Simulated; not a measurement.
Starting structure for Ti on the (111) surface of silicon (2x2 Si adatom at T4; a constructed slab, bottom: 4 H on 4 bottom sites), one in a cell of 52 Å², started at the site 'bridge Si-Si (span 4.5 Å)'.

```yaml
crystal:
  lattice:
    - [7.73575, 0.00000, 0.00000]
    - [-3.86787, 6.69935, 0.00000]
    - [0.00000, 0.00000, 32.50000]
  atoms:
    - { symbol: Si, position: [0.00000, 0.00000, 0.34132] }
    - { symbol: Si, position: [0.50000, 0.00000, 0.34132] }
    - { symbol: Si, position: [0.00000, 0.50000, 0.34132] }
    - { symbol: Si, position: [0.50000, 0.50000, 0.34132] }
    - { symbol: Si, position: [0.16667, 0.33333, 0.36561] }
    - { symbol: Si, position: [0.66667, 0.33333, 0.36561] }
    - { symbol: Si, position: [0.16667, 0.83333, 0.36561] }
    - { symbol: Si, position: [0.66667, 0.83333, 0.36561] }
    - { symbol: Si, position: [0.16722, 0.33278, 0.43868] }
    - { symbol: Si, position: [0.66557, 0.33278, 0.43868] }
    - { symbol: Si, position: [0.16722, 0.83443, 0.43868] }
    - { symbol: Si, position: [0.66667, 0.83333, 0.43721] }
    - { symbol: Si, position: [0.33333, 0.16667, 0.46410] }
    - { symbol: Si, position: [0.83159, 0.16318, 0.46205] }
    - { symbol: Si, position: [0.33682, 0.66841, 0.46205] }
    - { symbol: Si, position: [0.83159, 0.66841, 0.46205] }
    - { symbol: Si, position: [0.33333, 0.16667, 0.53763] }
    - { symbol: Si, position: [0.82740, 0.15479, 0.53489] }
    - { symbol: Si, position: [0.34521, 0.67260, 0.53489] }
    - { symbol: Si, position: [0.82740, 0.67260, 0.53489] }
    - { symbol: Si, position: [0.00130, 0.00065, 0.56303] }
    - { symbol: Si, position: [0.49935, 0.00065, 0.56303] }
    - { symbol: Si, position: [0.00000, 0.50000, 0.54753] }
    - { symbol: Si, position: [0.49935, 0.49870, 0.56303] }
    - { symbol: Si, position: [0.97733, 0.98866, 0.63734] }
    - { symbol: Si, position: [0.51134, 0.98866, 0.63734] }
    - { symbol: Si, position: [0.00000, 0.50000, 0.61796] }
    - { symbol: Si, position: [0.51134, 0.52267, 0.63734] }
    - { symbol: Si, position: [0.15822, 0.34178, 0.65269] }
    - { symbol: Si, position: [0.68356, 0.34178, 0.65269] }
    - { symbol: Si, position: [0.15822, 0.81644, 0.65269] }
    - { symbol: Si, position: [0.66667, 0.83333, 0.67245] }
    - { symbol: H, position: [0.00112, 0.00056, 0.29505] }
    - { symbol: H, position: [0.49944, 0.00056, 0.29505] }
    - { symbol: H, position: [0.00000, 0.50000, 0.29505] }
    - { symbol: H, position: [0.49944, 0.49888, 0.29505] }
    - { symbol: Si, position: [0.00000, 0.50000, 0.69280] }
    - { symbol: Ti, position: [0.33333, 0.66667, 0.74387] }
```

The numbers are results of PBE (plane waves to 420 eV, PAW), not measurements.

Set-up: 38 atoms, 12.9 Å thick at the start with caps and adatoms under the adsorbate (thin: gaps and levels are the slab's own); mesh 3x3x1; 0.01 eV smearing; dipole correction on; 20 atoms held, the rest relaxed; start symmetry kept, larger cells not searched; spin-polarised, no spin-orbit, no U, no dispersion correction. Held atoms (counted from 1): 1, 2, 3, 4, 5, 6, 7, 8, 9, 10, 11, 12, 13, 14, 15, 16, 33, 34, 35, 36.

**Question.** Which atoms move most when this structure relaxes, how far, and what energy is gained?

**Answer.** the energy falls by 2.74 eV; the adsorbate ended below the top plane of the host. The run ends with a moment of 0.0 μB a cell. At the end it is bonded to 7 Si. In PBE it is, or lies within 0.03 eV of, the lowest of the starts that converged. Moves over a fifth of the largest (Å, atoms counted from 1):

| atom | Δx | Δy | Δz |
|---|---|---|---|
| Ti38 | -0.23 | -0.13 | -1.95 |
| Si37 | -0.30 | -0.17 | 0.50 |

Path of the relaxation:

```json
[
 {"step": "1", "E − E_final (eV)": "2.741", "largest force component (eV/Å)": "1.387"},
 {"step": "3", "E − E_final (eV)": "1.881", "largest force component (eV/Å)": "1.447"},
 {"step": "5", "E − E_final (eV)": "1.225", "largest force component (eV/Å)": "1.027"},
 {"step": "7", "E − E_final (eV)": "0.749", "largest force component (eV/Å)": "0.771"},
 {"step": "8", "E − E_final (eV)": "0.576", "largest force component (eV/Å)": "0.694"},
 {"step": "10", "E − E_final (eV)": "0.151", "largest force component (eV/Å)": "0.696"},
 {"step": "12", "E − E_final (eV)": "0.013", "largest force component (eV/Å)": "0.128"},
 {"step": "14", "E − E_final (eV)": "0.000", "largest force component (eV/Å)": "0.021"}
]
```
